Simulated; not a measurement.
For ZrTa (model structure, Cmcm, No. 63, 4 atoms in the cell), PBE (plane waves, PAW) gives:

| Item | Result |
|---|---|
| bulk modulus B0 | 131 GPa |
| cohesive energy | 6.98 eV/atom |

What does r²SCAN (PAW) give for the same quantities?


- bulk modulus: 134 GPa (grows by 2.3 %)
- cohesive energy: 6.62 eV/atom (drops by 0.36 eV/atom)

Changes are worked out from the printed values.

Unless a cell is named, each level is at its own relaxed cell (PBE 20.76, r²SCAN 20.67 Å³/atom).

Levels without +SOC leave out spin–orbit coupling, which shifts energies and cells of such heavy elements.

Caveats: the bulk modulus is −V dP/dV from two relaxed cells at ±2 % in volume (PBE, r²SCAN). The cohesive energy is taken against free atoms; under r²SCAN the Zr atom is in a quintet state (moment 4 μB), while the real atom's ground state is a triplet. The program's density-functional and Hartree–Fock values are scalar-relativistic unless marked +SOC, with PAW data made under PBE.

A model structure was made by putting elements into a prototype or built by hand; it is no filed structure, need not be a known phase, and can be a saddle point held by its symmetry.
